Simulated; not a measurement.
Evanescent states of BaO (Fm-3m, rock salt, 2 atoms a cell, 21.7 Å³ an atom) along the normal of (111)

Method: r2SCAN (plane waves, PAW).

The gap is the functional's own, uncorrected, and κ follows it; spin-orbit coupling is left out. Mid-gap means the computed energy nearest the middle.

Energies count from the valence-band top; κ is the least over a 12×12 mesh across the current.

```tsv
E (eV)	κ (1/Å)	where
0.07	0.133	off Γ
0.20	0.227	off Γ
0.33	0.288	off Γ
0.46	0.321	Γ
0.58	(withheld)	Γ
0.71	(withheld)	Γ
0.84	(withheld)	Γ
0.97	(withheld)	Γ
1.10	(withheld)	Γ
1.24	(withheld)	off Γ
1.36	(withheld)	off Γ
1.50	(withheld)	off Γ
1.62	(withheld)	off Γ
1.75	(withheld)	off Γ
1.89	(withheld)	off Γ
2.02	0.233	off Γ
2.15	0.195	off Γ
2.27	0.147	off Γ
2.40	0.068	off Γ
```

**Question.** What belongs in the gaps?

**Answer.** 
- 0.58, κ (1/Å): 0.334
- 0.71, κ (1/Å): 0.343
- 0.84, κ (1/Å): 0.351
- 0.97, κ (1/Å): 0.356
- 1.10, κ (1/Å): 0.360
- 1.24, κ (1/Å): 0.363
- 1.36, κ (1/Å): 0.350
- 1.50, κ (1/Å): 0.333
- 1.62, κ (1/Å): 0.313
- 1.75, κ (1/Å): 0.290
- 1.89, κ (1/Å): 0.264
